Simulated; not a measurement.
**KCl: response to strain**

Start from KCl in the rock salt structure (space group Fm-3m, No. 225; a = 6.3814 Å). Axes: x, y, z lie along the cube axes.

Strains are applied to the cell and any free atomic positions relax; under biaxial strain the out-of-plane vector relaxes too.

All numbers come from Kohn–Sham DFT with the PBE functional, run with PAW and 420 eV plane waves, no SOC.

| biaxial strain, plane normal [111], relaxed out of plane (%) | out-of-plane strain (%) |
|---|---|
| 0 | 0.00 |
| 0.42 | -0.39 |
| 0.83 | -0.78 |
| 1.25 | -1.18 |
| 1.67 | -1.59 |
| 2.08 | ? |
| 2.5 | -2.40 |

Q: Fit ε⊥ = −νε + γε² (strains in %) to the rows shown and predict the withheld row.

A: Least squares on the printed values gives ν = 0.93 (the biaxial Poisson response) and γ = -0.012 (largest residual 0.00 %); this predicts -1.99 %, and the run gives -1.99 %, in agreement.

No phonon test of stability was made.
